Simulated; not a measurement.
For TaN (model structure, started from the WC type, P-6m2, No. 187, 2 atoms in the cell), PBE-D3(BJ) (plane waves, PAW) gives:

- lattice parameter a = 2.929 Å
- c axis length = 2.881 Å

What does r²SCAN (plane waves, PAW) give for the same quantities?


- lattice constant a: 2.936 Å (increases by 0.2 %)
- lattice parameter c: 2.885 Å (increases by 0.1 %)

Changes are worked out from the printed values.

Unless a cell is named, each level is at its own relaxed cell (PBE-D3(BJ) 10.70, r²SCAN 10.77 Å³/atom).

Levels without +SOC leave out spin–orbit coupling, which shifts energies and cells of such heavy elements.

The program's density-functional and Hartree–Fock values are scalar-relativistic unless marked +SOC, with PAW data made under PBE.

A model structure was made by putting elements into a prototype or built by hand; it is no filed structure, need not be a known phase, and can be a saddle point held by its symmetry.

The program is a code for electronic structure.
